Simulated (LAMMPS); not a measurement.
Consider a symmetric tilt boundary about [001] in Cu (fcc), boundary plane (430) of one grain on (4-30) of the other (0 K).

Level of theory: classical force field (static), pair style eam/alloy, file Cu_zhou.eam.alloy; code LAMMPS.

```yaml
boundary energy (lowest found): 0.639 J/m²
excess_volume: 0.12 Å
"Σ": 25
rotation_about_the_axis: 73.74 °
disorientation (full cubic symmetry): 16.26 °
largest_excess_energy_of_an_atom: 0.27 eV
lattice constant at 0 K: 3.615 Å
cost: about 4 core-minutes (a rough figure)
```

Potential: file Cu_zhou.eam.alloy of the LAMMPS distribution; its header cites Zhou et al, Acta Mater, 49, 4005 (2001).
